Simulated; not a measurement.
## Generalised stacking-fault line: Cu (fcc), {100} plane, cut in the gap of 1.82 Å, slip along 1/2<110>

All values below come from PBE (plane waves to 420 eV, PAW).

One fault in a tilted periodic cell of 8 layers (14.520 Å high, held); atoms relax along the normal alone, which with the held height raises the peaks somewhat. Slip vector 2.567 Å long. k-points: Γ-centred 16×16×3 mesh; occupations: Fermi-Dirac, 0.10 eV; spin polarisation not allowed. Scalar-relativistic, no spin-orbit coupling.

```
fraction of slip | γ (mJ/m²)
    0.000 |  0
    0.083 | ### 89
    0.167 | ########### 292
    0.250 | ################### 504
    0.333 | ######################### 673
    0.417 | ############################# 779
    0.500 | ############################## 815
    0.583 | ############################# 780
    0.667 | ######################### 674
    0.750 | ################### 506
    0.833 | ########### 295
    0.917 | ### 92
```

```json
{
 "highest_fault_energy_on_the_line": "815 mJ/m² at 0.50 of the slip",
 "inner minima (faults that can rest on this line)": "none on the points computed",
 "steepest rise (ideal shear stress of rigid slip, from neighbouring points)": "9.9 GPa",
 "pressure_of_the_held_cell_at_the_peak": "2.27 GPa"
}
```
